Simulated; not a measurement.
Base system: PtS2 in the CdI2 type structure (space group P-3m1, No. 164; a = 3.5523 Å, c = 5.1280 Å; layered, stacked along the Cartesian z axis).

The other end (x = 1) is PtP$_{2}$ (space group P-3m1, No. 164; a hypothetical phase, not in the database extracts checked; no longer layered once relaxed, with P–P contacts of 2.48 Å between the former layers): 14.90 Å³/atom, gap zero; this end may not be an ambient phase.

Calculations: r2SCAN+rVV10, PAW, 500 eV (scalar-relativistic without spin-orbit coupling).

P replaces a fraction x of S; each row is one arrangement (x, atoms in the cell, starting space group or random), fully relaxed.

One change was made to it. Results:

| quantity | base | after |
|---|---|---|
| band gap | 0.80 eV | zero |
| mixing energy (to 0.01 eV only: unlike meshes or grids) (against an end that may be hypothetical) | – | -0.06 eV/atom |
| deviation of the volume from the linear (Vegard-type) interpolation | – | +4.0 % |

Which change produced these results?
A) x(P) = 0.25, 6 atoms, Pm
B) x(P) = 0.5, 6 atoms, P2_1/m
C) x(P) = 0.5, 6 atoms, P-3m1
D) x(P) = 0.25, 6 atoms, P3m1

B, x(P) = 0.5, 6 atoms, P2_1/m. For comparison, the mixing energy in the other runs: x(P) = 0.5, 6 atoms, P-3m1 gives +0.08 eV/atom; x(P) = 0.25, 6 atoms, Pm gives -0.01 eV/atom; x(P) = 0.25, 6 atoms, P3m1 gives +0.04 eV/atom.

These are small ordered cells, not random alloys; other orderings at the same x differ. Spin-orbit coupling, missing from the scalar runs, can matter with Pt. No phonon test of stability was made. All final runs are without spin polarisation. An odd electron count without spin: Pt2PS3. Under x(P) = 0.5, 6 atoms, P2_1/m the cell changed shape so far that it is another structure.
